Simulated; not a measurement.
```
CELL_PARAMETERS angstrom
      4.68616     0.00000     0.00000
     -2.34308     4.05833     0.00000
      0.00000     0.00000     7.65903
ATOMIC_POSITIONS crystal
  Ag 0.00000 0.00000 0.00000
  I  0.00000 0.00000 0.37500
  Ag 0.66667 0.33333 0.50000
  I  0.66667 0.33333 0.87500
```

Levels used, each named beside its values: PBE (plane waves to 420 eV, PAW); HSE06 (plane waves to 420 eV, PAW). Geometries and values that name no level are of the first. No spin–orbit coupling; PBE gaps are too small against experiment; with elements this heavy it can move edges by tenths of an eV. Its k-point mesh 9×9×5, Fermi–Dirac width 0.01 eV. HSE06 ran on meshes of its own (6×6×3); its edges and gaps are taken over the mesh and over extra points off it, mostly where PBE has its edges.

Task: Which polytype is this, and how does it compare with the cubic form?

Result: AgI 2H (hh), stacking AC, hexagonality 100 %, space group P6_3mc; +0.8 meV/atom against 3C, layer spacing over a = 0.8172 (ideal 0.8165), PBE gap 1.37 eV, HSE06 gap 2.53 eV.
